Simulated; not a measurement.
Base system: Pb in the fcc (Cu type) structure (space group Fm-3m, No. 225; a = 5.0400 Å; relaxed with 0.1 eV smearing). Axes: x, y, z lie along the cube axes.

Level of theory: PBE (plane waves to 420 eV, PAW, no spin-orbit coupling).

Before the change:

```
Item                            Result
-----------------------------  -------
Shortest interatomic distance  3.564 Å
```

Perturbation: a pure shear with ε_xy = ε_yx = 0.0171; the atoms relax in the strained cell.

### Question
What happens to the stress, shortest interatomic distance and energy relative to the base?

### Answer
The stress (xx, yy, zz, yz, xz, xy; compression positive) is (0.1, 0.1, 0.0, 0.0, 0.0, -0.6) GPa; the shortest interatomic distance falls by 0.061 Å, from 3.564 Å to 3.503 Å; the energy increases by 1.9 meV/atom.

No phonon test of stability was made.

The program is an electronic-structure code.
